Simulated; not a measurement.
A stack in vacuum: ZrS2 (1×1) on CaF2-ML (1×1), started at parallel, no shift (ZrS2 octahedral (1T); with F of the lower layer towards S of the upper; facing atoms over hollows or bridges; CaF2-ML a predicted or substrate-bound sheet, here free; layers strained to one cell).

Levels used, each named beside its values: PBE+D3(BJ) (plane waves to 420 eV, PAW); HSE06 (plane waves to 420 eV, PAW). Geometries and values that name no level are of the first. No spin–orbit coupling; PBE gaps are too small against experiment. Its k-point mesh 9×9×1, Fermi–Dirac width 0.01 eV. HSE06 ran on meshes of its own (9×9×1); its edges and gaps are taken over the mesh and over extra points off it, mostly where PBE has its edges. A dipole correction is on.

Problem. Predict its spacing, binding, gap and band alignment.

Solution. 
| Property | Result |
|---|---|
| gap between facing atomic planes | 2.66 Å |
| step of the vacuum level across the stack (top less bottom) | -0.07 eV |
| in-plane strain of ZrS2 against the same sheet relaxed alone | -1.6 % |
| interaction energy of the frozen layers | -17.7 meV/Å² |
| interaction energy without the D3 term at this geometry | +2.5 meV/Å² |
| PBE gap over the mesh and listed points off it | 0.91 eV, indirect (lowest direct gap 1.67 eV) |
| valence and conduction edges under the vacuum level of the lower face | 6.37 and 5.46 eV |
| HSE06 gap at the same geometry | 1.69 eV |
| valence and conduction offsets, upper less lower, from the shift of the potential inside the sheets | +2.52 and -3.69 eV |
| pair of offsets from the separate layers' vacuum levels | +2.48 and -3.73 eV |
| alignment of the rigid sheets, which mixing between the layers can blur | type I (straddling) |
